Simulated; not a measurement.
## Several settings converged on the (100) slab of PbO2 (cut from a parent of space group no. 136; 12 atoms in the cell)

```
CELL_PARAMETERS angstrom
      4.97488     0.00000     0.00000
      0.00000     3.40017     0.00000
      0.00000     0.00000    23.38268
ATOMIC_POSITIONS crystal
  Pb 0.00000 0.00000 0.44681
  Pb 0.50000 0.50000 0.34043
  O  0.30700 0.00000 0.29937
  O  0.19300 0.50000 0.40575
  O  0.80700 0.50000 0.48787
  O  0.69300 0.00000 0.38149
  Pb 0.00000 0.00000 0.65957
  Pb 0.50000 0.50000 0.55319
  O  0.30700 0.00000 0.51213
  O  0.19300 0.50000 0.61850
  O  0.80700 0.50000 0.70063
  O  0.69300 0.00000 0.59425
```

Base method: PBE (plane waves, PAW).

Base settings: basis.ecutwfc = 420 eV; kpoints.mp_grid.grid = 3 6 1; hamiltonian.xc = pbe; hamiltonian.pseudopotentials = {kind: paw} (the program's default PAW files); scf.occupations.method = fermi_dirac; scf.occupations.width = 0.1 eV.

The count of work is k-points × plane waves × bands × iterations; it is no time. Core times come from one kind of shared machine, to one figure; runs under 30 s give none.

**The vacuum**

The mesh stays at the base's, so the ladder's end is converged at best in this setting alone.

Only quantities that move along the ladder and can be compared are tabulated.

| vacuum between outermost atoms (Å) | free energy less the last step's (meV/atom) | largest difference of a force vector from the last step's (eV/Å) | count of work / last |
|---|---|---|---|
| 3.0 | -8.34 | 0.115 | 0.31 |
| 4.0 | -2.06 | 0.028 | 0.34 |
| 5.0 | -0.48 | 0.007 | 0.37 |
| 6.0 | -0.12 | 0.002 | 0.39 |
| 7.0 | 0.00 | 0.001 | 0.42 |
| 8.0 | 0.02 | 0.000 | 0.44 |
| 10.0 | -0.01 | 0.000 | 0.49 |
| 12.0 | 0.01 | 0.000 | 0.54 |
| 14.0 | 0.02 | 0.000 | 0.59 |
| 17.0 | 0.01 | 0.000 | 0.67 |
| 20.0 | 0.03 | 0.000 | 0.75 |
| 25.0 | 0.01 | 0.000 | 0.87 |
| 30.0 | 0.00 | 0.000 | 1.0 |

Smallest vacuum between outermost atoms (Å) that holds the free energy within 1 meV/atom of the last step, with all finer ones: 5.0, at 0.37 of the last step's count of work; the step before is off by 2.1 meV/atom.

Smallest vacuum between outermost atoms (Å) that holds the forces within 0.01 eV/Å of the last step, with all finer ones: 5.0, at 0.37 of the last step's count of work; the step before is off by 0.028 eV/Å.

**The k-point mesh**

Only quantities that move along the ladder and can be compared are tabulated.

```csv
kpoints.mp_grid.grid,free energy less the last step's (meV/atom),largest difference of a force vector from the last step's (eV/Å),count of work / last,core time / last (rough)
2 2 1,67.99,0.324,0.051,–
2 3 1,6.11,0.117,0.044,–
3 3 1,6.37,0.071,0.044,–
3 4 1,0.30,0.032,0.067,–
3 5 1,-0.44,0.018,0.067,–
3 6 1,-0.42,0.012,0.089,–
4 5 1,-0.31,0.009,0.10,–
4 6 1,-0.30,0.005,0.13,–
5 7 1,-0.16,0.003,0.17,0.2
6 8 1,-0.06,0.002,0.29,0.3
7 10 1,-0.01,0.001,0.34,0.3
8 11 1,0.01,0.001,0.38,0.4
9 13 1,0.00,0.000,0.44,0.5
11 15 1,0.00,0.000,0.69,0.7
13 18 1,0.00,0.000,1.0,1
```

Coarsest kpoints.mp_grid.grid that holds the free energy within 5 meV/atom of the last step, with all finer ones: 3 4 1, at 0.067 of the last step's count of work; the step before is off by 6.4 meV/atom.

Coarsest kpoints.mp_grid.grid that holds the forces within 0.005 eV/Å of the last step, with all finer ones: 4 6 1, at 0.13 of the last step's count of work; the step before is off by 0.009 eV/Å.

Two neighbours can agree and both be off: 2 3 1 and 3 3 1 differ by 0.26 meV/atom in the free energy, yet lie about 6.4 meV/atom from the last step.

**The plane-wave cutoff**

The mesh stays at the base's, so the ladder's end is converged at best in this setting alone.

Only quantities that move along the ladder and can be compared are tabulated.

```tsv
basis.ecutwfc	free energy less the last step's (meV/atom)	largest difference of a force vector from the last step's (eV/Å)	count of work / last
210 eV	4340.70	0.554	0.16
250 eV	1389.31	0.288	0.21
295 eV	374.55	0.108	0.24
355 eV	53.10	0.014	0.28
420 eV	4.83	0.001	0.36
505 eV	0.90	0.000	0.46
630 eV	0.31	0.000	0.65
840 eV	0.00	0.000	1.0
```

Coarsest basis.ecutwfc that holds the free energy within 2 meV/atom of the last step, with all finer ones: 505 eV; the step before is off by 4.8 meV/atom.

Coarsest basis.ecutwfc that holds the forces within 0.02 eV/Å of the last step, with all finer ones: 355 eV, at 0.28 of the last step's count of work; the step before is off by 0.11 eV/Å.

On the base run: the starting cell has typed, rounded lattice constants, without a prior relaxation at this level. The slab is cut from that crystal, and its faces are unrelaxed. Its lattice was rescaled by up to half a per cent. Spin polarisation is off, though cut faces can carry moments. In the base run, forces exceed 1 eV/Å.

Left out of this page: 1 run of the series outside the window shown, repeating another row's setting, or not comparable.

Keys are those of the program.
